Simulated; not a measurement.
The reference is PbI₂ in the CdI2 type structure (space group P-3m1, No. 164; a = 4.440 Å, c = 6.742 Å; layered).

Levels (PAW, earlier PAW set): PBEsol-D3(BJ) (420 eV, scalar-relativistic without spin-orbit coupling); PBEsol+SOC (420 eV, noncollinear with spin-orbit coupling).

Its gap is 1.92 eV with PBEsol-D3(BJ) and 1.15 eV with PBEsol+SOC.

The change: Si replaces 50.0 % of the Pb, ordered in a cell of 6 atoms (starting symmetry P-3m1) and fully relaxed.

With PBEsol-D3(BJ) the gap becomes 1.34 eV.

### Question
If the PBEsol+SOC correction stayed the same, what would the PBEsol+SOC gap be, and what does the PBEsol+SOC run give?

### Answer
A rigid correction of -0.77 eV gives 0.57 eV. The PBEsol+SOC run gives 1.16 eV, so the correction itself changes by +0.59 eV.

Single points use the geometry relaxed with PBEsol-D3(BJ). The spin-orbit shifts are approximate. These are small ordered cells, not random alloys; other orderings at the same x differ. Spin-orbit coupling, missing from the scalar runs, can matter with I and Pb. No phonon test of stability was made. The D3 term's C6 switches between coordination references near this geometry, which can add small steps to energies.
